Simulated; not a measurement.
A run: HfS2 with a change (S → O); Kohn–Sham DFT with the PBEsol-D3(BJ) functional, run with PAW and 420 eV plane waves, without spin-orbit coupling.

Input:

Input:
```yaml
crystal:
  lattice:
    - [3.2085317556, 0, 0]
    - [-1.6042658778, 2.7786700092, 0]
    - [0, 0, 4.5139523899]
  atoms:
    - { symbol: Hf, position: [0, 0, 0] }
    - { symbol: O, position: [0.3333333333, 0.6666666667, 0.213930566] }
    - { symbol: O, position: [0.6666666667, 0.3333333333, 0.786069434] }
basis: { ecutwfc: 420, ecutrho_ratio: 4, xc_grid: 2, fft_grid_basis: typed }
kpoints: { mp_grid: { grid: [12, 12, 7] } }
hamiltonian:
  xc: pbesol
  dispersion: d3bj
  pseudopotentials: { kind: paw }
scf: { occupations: { method: fermi_dirac, width: 0.05 }, convergence: { dr2_threshold: 0.0000000003 } }
output: { forces: true, stress: true }
checkpoint: { write: state.ck, write_every: 1000 }
```

Output (explanatory and most iteration lines left out):

```
Pseudopotential: Hf, paw, valence charge 26
Pseudopotential: O, paw, valence charge 6
Crystal: 3 atoms, lattice volume = 40.244 Å³
Basis set: ecut = 420 eV, 795 PW (Γ), exchange–correlation on 48×48×64 points (8 copies of the dense FFT grid, shifted against one another)
Bands: 23, of which v1, the nominal top of the filled ones, is band 19 counted from 1 (18 counted from 0)
Symmetry: 12 space group operations
Space group: P-3m1 (ITA 164), of the structure as read, at distance tolerance 3.4e-5 Å
k-points: 112 of 1008
Functional: x = pbesol(κ = 0.804, μ = 0.12345679012345678), c = pbesol(β = 0.046)
SCF iter   1: F=—  HF=-16725.011904 eV  |F-HF|=—  |Δ(HF+E_count)|=         —  Δρ=1.71e-2  dr2=1.01e-1  ethr=1.77e-3  ⟨swp⟩=5.7  Hψ=9982  notcnv=0
SCF iter   2: F=—  HF=-16724.987548 eV  |F-HF|=—  |Δ(HF+E_count)|=   2.44e-2  Δρ=3.30e-3  dr2=2.18e-3  ethr=2.65e-4  ⟨swp⟩=2.0  Hψ=4995  notcnv=0
SCF 1 converged in 9 iterations: F = -16724.987440 eV  dr2 = 9.69e-11
SCF converged after 9 iterations
Free energy (F): -16724.987440 eV
Internal energy: -16724.987440 eV  (E = F + TS)
E sigma→0 (E₀):  -16724.987440 eV
Fermi energy:    12.876666 eV
  E_disp       = -0.551205  (pairwise vdW)
--- Forces (eV/Å), atoms counted from 1 ---
  atom   1  Hf     0.00000000    -0.00000000     0.00000000
  atom   2  O     -0.00000000    -0.00000000     0.00023953
  atom   3  O      0.00000000     0.00000000    -0.00023953
--- Stress (GPa, compression-positive) ---
       -0.000705       0.000000       0.000000
       -0.000000      -0.000705       0.000000
        0.000000      -0.000000       0.005559
  P = ⅓ Tr σ = 0.0014 GPa (0.014 kbar)
```

With Hf present, leaving out spin-orbit coupling can change the band edges. No phonon test of stability was made. The cell was made from HfS2 by this change: S → O; the result is a hypothetical phase, not in the database extracts checked.
